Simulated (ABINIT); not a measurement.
# ABINIT run on the (001) slab of TiAl (cut from a parent of space group no. 123; 4 atoms in the cell): self-consistent single point

Method of the run: PBE, PAW (JTH v2.0 PBE PAW) (plane waves; ABINIT 10.0.3).

Input:

```
# AlTi, JTH v2.0 PBE PAW
pp_dirpath "./"
pseudos "Ti.GGA_PBE-JTH.xml, Al.GGA_PBE-JTH.xml"
acell 5.4066236056 5.4066236056 37.9827392145
rprim
         1.0000000000    0.0000000000    0.0000000000
         0.0000000000    1.0000000000    0.0000000000
         0.0000000000    0.0000000000    1.0000000000
natom 4
ntypat 2
znucl 22 13
typat 1 1 2 2
xcart
         2.7033118028    2.7033118028   13.2280966553
         2.7033118028    2.7033118028   20.9124605913
         0.0000000000    0.0000000000   17.0702786233
         0.0000000000    0.0000000000   24.7546425592
ecut 30 Ha
pawecutdg 60 Ha
occopt 3
tsmear 0.00183747
nband 21
kptopt 1
ngkpt 8 8 1
nshiftk 1
shiftk 0 0 0
nstep 60
tolvrs 1.0e-08
diemac 10
prtwf 0
prtden 0
enunit 1
```

The program printed (abridged):

```
 Symmetries : space group P4 m m (# 99); Bravais tP (primitive tetrag.)

 -outvars: echo values of preprocessed input variables --------
            acell      5.4066236056E+00  5.4066236056E+00  3.7982739215E+01 Bohr
           diemac      1.00000000E+01
             ecut      3.00000000E+01 Hartree
           enunit           1
              ixc     -101130
         kptrlatt        8    0    0      0    8    0      0    0    1
          kptrlen      4.32529888E+01
            natom           4
            nband          21
            ngfft          30      30     192
          ngfftdg          40      40     270
             nkpt          15
            nstep          60
             nsym           8
           ntypat           2
           occopt           3
        pawecutdg      6.00000000E+01 Hartree
          spgroup          99
           tolvrs      1.00000000E-08
           tsmear      1.83747000E-03 Hartree
            typat      1  1  2  2
           useylm           1
             xred      5.0000000000E-01  5.0000000000E-01  3.4826600000E-01
                       5.0000000000E-01  5.0000000000E-01  5.5057800000E-01
                       0.0000000000E+00  0.0000000000E+00  4.4942200000E-01
                       0.0000000000E+00  0.0000000000E+00  6.5173400000E-01
            znucl       22.00000   13.00000

== DATASET  1 ==================================================================

 Real(R)+Recip(G) space primitive vectors, cartesian coordinates (Bohr,Bohr^-1):
 R(1)=  5.4066236  0.0000000  0.0000000  G(1)=  0.1849583  0.0000000  0.0000000
 R(2)=  0.0000000  5.4066236  0.0000000  G(2)=  0.0000000  0.1849583  0.0000000
 R(3)=  0.0000000  0.0000000 37.9827392  G(3)=  0.0000000  0.0000000  0.0263277
 Unit cell volume ucvol=  1.1102954E+03 bohr^3
 Angles (23,13,12)=  9.00000000E+01  9.00000000E+01  9.00000000E+01 degrees

 Coarse grid specifications (used for wave-functions):

 getcut: wavevector=  0.0000  0.0000  0.0000  ngfft=  30  30 192
         ecut(hartree)=     30.000   => boxcut(ratio)=   2.05017

 Fine grid specifications (used for densities):

 getcut: wavevector=  0.0000  0.0000  0.0000  ngfft=  40  40 270
         ecut(hartree)=     60.000   => boxcut(ratio)=   2.03862

   1.31060448E+03                                ecore*ucvol(ha*bohr**3)

_setup2: Arith. and geom. avg. npw (full set) are    8710.453    8710.413

--- !BeginCycle
solver: {iscf: 17, nstep: 60, nline: 4, wfoptalg: 10, }
tolerances: {tolvrs: 1.00E-08, }
...

     iter   Etot(hartree)      deltaE(h)  residm     nres2
 ETOT  1  -120.72352887538    -1.207E+02 4.057E+00 2.686E+01
 ETOT  2  -121.93821615980    -1.215E+00 1.510E-01 3.860E+02
 ETOT  3  -121.52498977227     4.132E-01 2.312E-01 4.040E+01
 ETOT  4  -121.51065914338     1.433E-02 4.448E-02 9.968E+00
 ETOT  5  -121.50339629046     7.263E-03 6.819E-02 8.618E+00
 ETOT  6  -121.49552601678     7.870E-03 2.513E-02 3.793E+00
   [... 17 lines left out ...]
 ETOT 24  -121.48965729989    -8.524E-07 2.717E-04 4.698E-06
 ETOT 25  -121.48965742938    -1.295E-07 1.342E-04 4.426E-07
 ETOT 26  -121.48965746324    -3.385E-08 1.164E-04 4.470E-08
 ETOT 27  -121.48965747026    -7.027E-09 7.058E-05 1.515E-08
 ETOT 28  -121.48965747113    -8.620E-10 8.077E-05 8.876E-09

 At SCF step   28       nres2   =  8.88E-09 < tolvrs=  1.00E-08 =>converged.

 Cartesian components of stress tensor (hartree/bohr^3)
  sigma(1 1)=  1.04235034E-04  sigma(3 2)=  0.00000000E+00
  sigma(2 2)=  1.04235034E-04  sigma(3 1)=  0.00000000E+00
  sigma(3 3)=  6.73316767E-05  sigma(2 1)=  0.00000000E+00

 ----iterations are completed or convergence reached----

 reduced coordinates (array xred) for    4 atoms
       0.500000000000      0.500000000000      0.348266000001
       0.500000000000      0.500000000000      0.550578000002
       0.000000000000      0.000000000000      0.449422000001
       0.000000000000      0.000000000000      0.651733999999
 cartesian forces (eV/Angstrom) at end:
    1     -0.00000000000000    -0.00000000000000     0.48695072393528
    2     -0.00000000000000    -0.00000000000000     0.41550981651883
    3     -0.00000000000000    -0.00000000000000    -0.44195941218241
    4     -0.00000000000000    -0.00000000000000    -0.46050112827170
 frms,max,avg= 2.6095319E-01 4.8695072E-01   0.000E+00  0.000E+00 -1.465E-04 e/A
 length scales=  5.406623605600  5.406623605600 37.982739214500 bohr
              =  2.861061987508  2.861061987508 20.099599912131 angstroms
 Fermi (or HOMO) energy (eV) =   0.92719   Average Vxc (eV)=  -5.37817
 Eigenvalues (   eV  ) for nkpt=  15  k points:
 kpt#   1, nband= 21, wtk=  0.01563, kpt=  0.0000  0.0000  0.0000 (reduced coord)
 -56.05456  -55.82169  -32.48195  -32.25871  -32.01164  -32.01164  -31.78884  -31.78884
  -7.65336   -6.72523   -3.52691   -1.79196    0.10628    0.19551    0.40483    0.92308
   1.35280    2.64365    2.64365    2.84627    2.84627
 prteigrs : prtvol=0 or 1, do not print more k-points.

--- !EnergyTerms
comment             : Components of total free energy in Hartree
kinetic             :  1.70026370020585E+01
hartree             :  2.59130730191014E+02
xc                  : -8.49747993644948E+00
Ewald energy        :  1.57261870651752E+02
psp_core            :  1.18041057813423E+00
local_psp           : -5.48481627024708E+02
spherical_terms     :  9.15613119515626E-01
internal            : -1.21487845418684E+02
'-kT*entropy'       : -1.81609367758241E-03
total_energy        : -1.21489661512362E+02
total_energy_eV     : -3.30590181443434E+03
...

-Cartesian components of stress tensor (GPa)         [Pressure= -2.7048E+00 GPa]
- sigma(1 1)=  3.06670006E+00  sigma(3 2)=  0.00000000E+00
- sigma(2 2)=  3.06670006E+00  sigma(3 1)=  0.00000000E+00
- sigma(3 3)=  1.98096599E+00  sigma(2 1)=  0.00000000E+00

 Calculation completed.
```

The run converged in 28 iterations.

The starting cell comes from a database of computed structures (which also holds hypothetical and non-ambient phases and stackings), without a prior relaxation at this level. The slab is cut from that crystal, and its faces are unrelaxed. Its lattice was rescaled in the plane by a random factor within 2.5 % of one. Spin polarisation is off. The two faces of this cut differ, and no dipole correction was used.

These are the values that this program gave, and no reference: the one-centre exchange-correlation terms come from a truncated expansion.

Cost on one core of a shared machine: roughly 2 min.
